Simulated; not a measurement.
Start of a relaxation of wurtzite AlN, (10-10) cell, strained to GaN (held in plane at the lattice of GaN):

```xyz
8
Lattice="3.2181 0.0000 0.0000 0.0000 5.2437 0.0000 0.0000 0.0000 5.2805" Properties=species:S:1:pos:R:3 pbc="T T T"
Al     0.0000     0.0000     0.0000
N      0.0000     1.9716     0.0000
Al     1.6091     2.6219     0.8801
N      1.6091     4.5935     0.8801
Al     1.6091     0.0000     2.6402
N      1.6091     1.9716     2.6402
Al     0.0000     2.6219     3.5203
N      0.0000     4.5935     3.5203
```

All values below come from PBE (plane waves to 420 eV, PAW). Scalar-relativistic, without spin–orbit coupling. Its k-point mesh 10×6×6, Fermi–Dirac width 0.01 eV.

Held fixed: cell quantities a, b, angles; free forces relaxed under 0.01 eV/Å.

Q: What does it relax into, and how much energy is released?

A: The energy falls by 0.036 eV, and the end has space group Cmc2_1, which the start had and the run cannot lower.

```xyz
8
Lattice="3.2181 0.0000 0.0000 0.0000 5.2437 0.0000 0.0000 0.0000 5.3197" Properties=species:S:1:pos:R:3 pbc="T T T"
Al     0.0000    -0.0002     0.0057
N      0.0000     1.9719     0.0232
Al     1.6091     2.6216     0.8809
N      1.6091     4.5937     0.8635
Al     1.6091    -0.0002     2.6656
N      1.6091     1.9719     2.6830
Al     0.0000     2.6216     3.5408
N      0.0000     4.5937     3.5233
```
